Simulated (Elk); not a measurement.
Input and output of a self-consistent single point for Os (P-1, 2 atoms in the cell) (Elk)

Method: PBE, all-electron FP-LAPW, Elk's shipped species files, default APW+lo basis (Elk 10.2.4).

Input:

```
tasks
  0

xctype
  20

rmtscf
  0.84

swidth
  0.00367493

maxscl
  100

scale
  1.889726125

avec
    2.7461298025    0.0000000458    0.0000000000
   -1.3730649409    2.3782181481    0.0000000000
    0.0000000000    0.0000000000    4.3263100000

sppath
  './'

atoms
  1
  'Os.in'
  2
  0.3278940000  0.6602870000  0.2534070000    0.0 0.0 0.0
  0.6721060000  0.3397130000  0.7465930000    0.0 0.0 0.0

ngridk
  9 9 5
```

Output, abridged:

```
│ Elk code version 10.2.4 │

All units are atomic (Hartree, Bohr, etc.)

│ Ground-state run starting from atomic densities │

Lattice vectors :
   5.189433230      0.8654945652E-07   0.000000000
  -2.594716690       4.494180965       0.000000000
   0.000000000       0.000000000       8.175541032

Unit cell volume      :    190.6720304
Brillouin zone volume :    1.300926061

Muffin-tin inner radius fraction :   0.1000000000E-01

Nuclei treated as point charges

Species :    1 (Os)
 parameters loaded from : Os.in
 name : osmium
 nuclear charge    :   -76.00000000
 electronic charge :    76.00000000
 atomic mass :    346768.0765
 muffin-tin radius :    2.352000000
 number of radial points in muffin-tin :    697
 atomic positions (lattice), magnetic fields (Cartesian) :
   1 :   0.32789400  0.16028700  0.25340700    0.00000000  0.00000000  0.00000000
   2 :  -0.32789400 -0.16028700 -0.25340700    0.00000000  0.00000000  0.00000000

Total number of atoms per unit cell :    2

Spin treatment :
 spin-unpolarised

Number of Bravais lattice symmetries :   24
Number of crystal symmetries         :    2
Crystal has inversion symmetry
Real symmetric eigensolver will be used

k-point grid :      9     9     5
k-point offset :    0.000000000       0.000000000       0.000000000
k-point set is reduced with full crystal symmetry group
Total number of k-points :      203

Muffin-tin radius times maximum |G+k| :    7.000000000
 using average radius
Maximum |G+k| for APW functions       :    2.976190476
Maximum (1/2)|G+k|²                   :    4.428854875
Maximum |G| for potential and density :    12.00000000
 potential will be trimmed for |G| > 2 gkmax
Constant for pseudocharge density :    7
Radial integration step length :    4

G-vector grid sizes :     20    20    32
Number of G-vectors :     5575

Maximum angular momentum used for
 APW functions                      :    8
 outer part of muffin-tin           :    6
 inner part of muffin-tin           :    1

Total nuclear charge    :   -152.0000000
Total core charge       :    92.00000000
Total valence charge    :    60.00000000
Total excess charge     :    0.000000000
Total electronic charge :    152.0000000

Effective Wigner radius, rₛ :   0.6690392516

Number of empty states         :    8
Total number of valence states :   38
Total number of core states    :   92

Total number of local-orbitals :   64

Exchange-correlation functional :     20     0     0
 Perdew-Burke-Ernzerhof, Phys. Rev. Lett. 77, 3865 (1996)
 gradient requirement :    1
 generalised gradient approximation (GGA)

Smearing type :    3
 Fermi-Dirac
Smearing width :   0.3674930000E-02
Effective electronic temperature (K) :    1160.451112

Mixing type :    3
 Broyden mixing, J. Phys. A: Math. Gen. 17, L317 (1984)

Kohn-Sham potential initialised from atomic data

│ Self-consistent loop started │
│ Loop number : 1 │
 total energy                :     -34562.0450003
│ Loop number : 2 │
 total energy                :     -34562.5447250
RMS change in Kohn-Sham potential (target) :   0.2093472172     (  0.1000000000E-05)
Absolute change in total energy (target)   :   0.4997247186     (  0.1000000000E-03)
│ Loop number : 3 │
 total energy                :     -34563.4256508
RMS change in Kohn-Sham potential (target) :   0.1959764800     (  0.1000000000E-05)
Absolute change in total energy (target)   :    1.005856988     (  0.1000000000E-03)
│ Loop number : 4 │
 total energy                :     -34563.6716062
RMS change in Kohn-Sham potential (target) :   0.1685254727     (  0.1000000000E-05)
Absolute change in total energy (target)   :   0.4974197106     (  0.1000000000E-03)
│ Loop number : 5 │
 total energy                :     -34564.0099592
RMS change in Kohn-Sham potential (target) :   0.7819923875E-01 (  0.1000000000E-05)
Absolute change in total energy (target)   :   0.4627078427     (  0.1000000000E-03)
│ Loop number : 6 │
 total energy                :     -34564.2747947
RMS change in Kohn-Sham potential (target) :   0.2368097519E-01 (  0.1000000000E-05)
Absolute change in total energy (target)   :   0.3805125163     (  0.1000000000E-03)
│ Loop number : 7 │
 total energy                :     -34564.2810051
RMS change in Kohn-Sham potential (target) :   0.3876178482E-03 (  0.1000000000E-05)
Absolute change in total energy (target)   :   0.1013385476     (  0.1000000000E-03)
│ Loop number : 8 │
 total energy                :     -34564.1433985
RMS change in Kohn-Sham potential (target) :   0.3781859415E-03 (  0.1000000000E-05)
Absolute change in total energy (target)   :   0.1122720163     (  0.1000000000E-03)
│ Loop number : 9 │
 total energy                :     -34564.1451510
RMS change in Kohn-Sham potential (target) :   0.2426051252E-03 (  0.1000000000E-05)
Absolute change in total energy (target)   :   0.2631548719E-01 (  0.1000000000E-03)
│ Loop number : 10 │
 total energy                :     -34564.1627965
RMS change in Kohn-Sham potential (target) :   0.4423672111E-04 (  0.1000000000E-05)
Absolute change in total energy (target)   :   0.1106664531E-01 (  0.1000000000E-03)
│ Loop number : 11 │
 total energy                :     -34564.1655596
RMS change in Kohn-Sham potential (target) :   0.1558331580E-04 (  0.1000000000E-05)
Absolute change in total energy (target)   :   0.5529703099E-02 (  0.1000000000E-03)
│ Loop number : 12 │
 total energy                :     -34564.1659413
RMS change in Kohn-Sham potential (target) :   0.7233073335E-05 (  0.1000000000E-05)
Absolute change in total energy (target)   :   0.1764132925E-02 (  0.1000000000E-03)
│ Loop number : 13 │
 total energy                :     -34564.1661149
RMS change in Kohn-Sham potential (target) :   0.3282996614E-05 (  0.1000000000E-05)
Absolute change in total energy (target)   :   0.6147078311E-03 (  0.1000000000E-03)
│ Loop number : 14 │
 total energy                :     -34564.1662088
RMS change in Kohn-Sham potential (target) :   0.6952720304E-06 (  0.1000000000E-05)
Absolute change in total energy (target)   :   0.2475019792E-03 (  0.1000000000E-03)
│ Loop number : 15 │
 total energy                :     -34564.1662253
RMS change in Kohn-Sham potential (target) :   0.1417332399E-06 (  0.1000000000E-05)
Absolute change in total energy (target)   :   0.7836671284E-04 (  0.1000000000E-03)
Convergence targets achieved

│ Loop number : 16 │

Energies :
 Fermi                       :     0.588607888364
 sum of eigenvalues          :     -21171.8067010
 electron kinetic            :      39236.9158847
 core electron kinetic       :      37737.9614640
 Coulomb                     :     -73118.5063726
 Coulomb potential           :     -59515.7942331
 nuclear-nuclear             :     -2880.58484749
 electron-nuclear            :     -80960.0488171
 Hartree                     :      10722.1272920
 Madelung                    :     -43360.6092561
 xc potential                :     -892.928352605
 exchange                    :     -673.288370581
 correlation                 :     -9.28606027257
 electron entropic           :    -0.131157554770E-02
 total energy                :     -34564.1662304

Density of states at Fermi energy :    29.24456392
 (states/Hartree/unit cell)

Estimated indirect band gap :   0.6466063104E-03
 from k-point    187 to k-point    132
Estimated direct band gap   :   0.1750258905E-01
 at k-point    172

Charges :
 core                        :    92.00000000
 valence                     :    60.00000000
 interstitial                :    4.406846819
 muffin-tins (core leakage)
  species :    1 (Os)
   atom    1                 :    73.79657659     (  0.9929273403E-06)
   atom    2                 :    73.79657659     (  0.9929273403E-06)
 total in muffin-tins        :    147.5931532
 total calculated charge     :    151.9928708
 total charge                :    152.0000000
 error                       :   0.7129189951E-02

│ Self-consistent loop stopped │
```

The run converged in 16 iterations. The count includes the last loop, which Elk runs after its targets are met.

The starting cell comes from a database of computed structures (which also holds hypothetical and non-ambient phases and stackings), without a prior relaxation at this level. Its atoms were displaced at random from the sites of space group no. 194. Spin-orbit coupling is off. Spin polarisation is off. Values depend on the basis (sphere radii, cutoffs, local orbitals), which need not be converged. The log's line on a gap gives a spacing of levels on this mesh, which the program prints for metals too.
